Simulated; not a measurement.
Take Ru in the hcp (Mg type) structure (space group P6_3/mmc, No. 194; a = 2.691 Å, c = 4.249 Å; relaxed with 0.1 eV smearing) as the base. Axes: x lies along a and z along c of the hexagonal cell.

Method: Kohn–Sham DFT with the PBEsol functional, run with PAW and 420 eV plane waves, no SOC, earlier PAW set.

One change was made to it. Results:

| quantity | base | after |
|---|---|---|
| energy relative to the base (free energy F) | 0 meV/atom | +24 meV/atom |
| pressure (mean of the normal stresses, compression positive) | 0.0 GPa | 11.1 GPa |

Problem. Name the change that was made.
(A) uniaxial strain ε_yy = −2.92 %
(B) uniaxial strain ε_yy = −1.04 %
(C) uniaxial strain ε_zz = +3.77 %

Solution. A, uniaxial strain ε_yy = −2.92 %. For comparison, the energy relative to the base in the other runs: uniaxial strain ε_zz = +3.77 % gives +38 meV/atom; uniaxial strain ε_yy = −1.04 % gives +2.9 meV/atom.

Whether these cells are dynamically stable was not tested. All final runs are without spin polarisation.
